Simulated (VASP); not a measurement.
**ZnSe: energy against the displacement of an atom**

ZnSe (zinc blende, F-43m, 22.361 Å³/atom and stress up to 0.20 GPa in the relaxed cell, cube axes along x, y and z) under a displacement u of the Se atom at (1.409, 1.409, 1.409) Å, one of 2 in the cell, and of all its periodic images, along (0, 0, 1). PBEsol in VASP (plane waves, PAW), 480 eV, 10×10×10 Γ-centred mesh, Gaussian smearing 0.05 eV; the cell and the other atoms are held.

Here q stands for square of the displacement and y for E less E0.

```
square of the displacement (Å²)  E less E0 (meV/cell)
-------------------------------  --------------------
0.0000                                            0.0
0.0004                                            1.2
0.0016                                            4.7
0.0049                                           14.2
0.0324                                              ?
```

Taking a straight line for y over the 4 complete rows: Means: q 0.0017250, y 5.03. About the means, the sum of products is 0.042908 and the sum of squares of q is 1.4827e-5; the slope is their ratio. Least squares gives y = 0.03 + 2894·q. Residuals (row less fit): -0.03, 0.01, 0.04, -0.01; standard error 0.04 (degrees of freedom: 2). By symmetry the energy is the same for u and −u. Twice the slope is the force constant of this zone-centre displacement, 5.79 ± 0.02 eV/Å².

Q: Estimate the missing y (q = 0.0324); what did the run itself give?

A: y = 0.03 + 2894 × 0.0324 = 93.80 meV/cell. The calculation gives 93.4 meV/cell, 0.40 meV/cell below the prediction (0.4 % of the range of y in the table). The row lies outside the fitted rows, so this is an extrapolation. The scatter of the fitted rows lies at the last printed digit.

A polynomial of degree 2 through the 6 other runs of the series gives 93.4 there, so most of the miss is curvature that the fit leaves out. Rows are the converged runs of the series near zero and its far end, less any whose ions stayed unrelaxed beside relaxed ones; series whose fitted rows scatter by over a few per cent of the range, as at a crossing or softening among them, aren't shown in this form. Most that stay on the fit to the last digits aren't either.
